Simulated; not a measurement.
# Point defect Fe on the Ga site in metastable zinc-blende GaN

Calculation: PBE, PAW (plane waves to 420 eV). Cell: 64 sites, 2×2×2; final energies on a 2×2×2 shifted mesh. Site at the start: the Ga site. Energies of charged states are corrected for periodic images (point charge plus alignment at distant sites). Dielectric constants: PBE linear response of the host. Host gap at this level: 1.54 eV. These values are not converged in cell size to better than tenths of an eV. The semilocal functional narrows the gap, so deep levels can fall outside it. Spin–orbit coupling is left out, and no Hubbard U is applied to the open shells. Each state is the lowest found from its start.

Formation energies E_f are given with the Fermi level at the valence-band maximum. Chemical conditions: N-rich (Δμ(Ga) = -0.87 eV, Δμ(Fe) = -0.085 eV, bounded by Fe3N (P6_322); only phases computed here count, gases as isolated molecules at 0 K). Reference phases: Fe: bcc Fe, ferromagnetic, Ga: alpha gallium.

```tsv
charge	moment (μB)	largest move off a lattice site (Å)	image correction with alignment (eV)	E_f, N-rich (eV)	above the lowest spin state (eV)
+1	not spin-polarised	0.12	0.17	0.88	0.00
+1	4.0	0.06	0.18	0.94	0.06
0	5.0	0.01	0.00	1.17	0.00
0	5.0	0.01	0.00	1.17	0.00
−1†	4.0	0.06	0.16	–	0.00
−1†	not spin-polarised	0.04	0.14	–	1.46
```

† Not settled in this cell, so no level is given: charge −1: carriers not clearly localised, level within 0.1 eV of a band edge or past it.

Starting moments that weren't kept: charge 0 began with 1 μB and ended with 5.0.

Transition levels above the valence-band maximum: ε(+1/0) = 0.29 eV. With a charge missing or unsettled, these needn't be thermodynamic levels.
